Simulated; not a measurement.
Take Ru in the hcp (Mg type) structure (space group P6_3/mmc, No. 194; a = 2.692 Å, c = 4.246 Å) as the base. Axes: x lies along a and z along c of the hexagonal cell.

The values are results of Kohn–Sham DFT with the PBEsol functional, run with PAW and 420 eV plane waves, without spin-orbit coupling, earlier PAW set, not measurements.

Free-standing slabs (1 atom(s) a layer) normal to the z axis with 15 Å of vacuum; in-plane cell held at bulk.

One change was made to it. Results:

The band gap stays zero; the shortest interatomic distance shrinks by 0.059 Å to 2.572 Å.

### Question
Which change produced these results?
(A) 4 layers
(B) 2 layers
(C) 1 layer
(D) 6 layers

### Answer
A, 4 layers. For comparison, the shortest interatomic distance in the other runs: 2 layers gives 2.507 Å; 6 layers gives 2.563 Å; 1 layer gives 2.692 Å.

Whether these cells are dynamically stable was not tested. All final runs are without spin polarisation.
